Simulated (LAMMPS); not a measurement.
One boundary with several potentials: a symmetric tilt boundary about [111] in Cu (fcc), boundary plane (4-51) of one grain on (5-4-1) of the other, Σ21.

The levels:
- EAM-type AlCu.eam.alloy: classical force field (static), pair style eam/alloy, file AlCu.eam.alloy (LAMMPS); Cai and Ye, Phys Rev B, 54, 8398-8410 (1996)
- EAM-type CuNi.eam.alloy: classical force field (static), pair style eam/alloy, file CuNi.eam.alloy (LAMMPS); Onat and Durukanoglu, J Phys Cond Matt, 26, 035404 (2014)
- EAM-type Cu_mishin1.eam.alloy: classical force field (static), pair style eam/alloy, file Cu_mishin1.eam.alloy (LAMMPS); Mishin, Phys Rev B, 63, 224106 (2001)
- EAM-type smf7: classical force field (static), pair style eam, the elements' _smf7.eam files (smf7) (LAMMPS); Foiles, Phys Rev B 32, 7685 (1985)
- EAM-type universal-3 set of Foiles, Baskes and Daw: classical force field (static), pair style eam, the elements' _u3.eam files (universal-3 set of Foiles, Baskes and Daw) (LAMMPS); Foiles et al, Phys Rev B, 33, 7983 (1986)

| potential | energy | excess volume | lattice constant |
|---|---|---|---|
| EAM-type AlCu.eam.alloy | 0.741 J/m² | 0.26 Å | 3.615 Å |
| EAM-type CuNi.eam.alloy | 0.776 J/m² | 0.25 Å | 3.615 Å |
| EAM-type Cu_mishin1.eam.alloy | 0.775 J/m² | 0.24 Å | 3.615 Å |
| EAM-type smf7 | 0.743 J/m² | 0.25 Å | 3.615 Å |
| EAM-type universal-3 set of Foiles, Baskes and Daw | 0.751 J/m² | 0.23 Å | 3.615 Å |
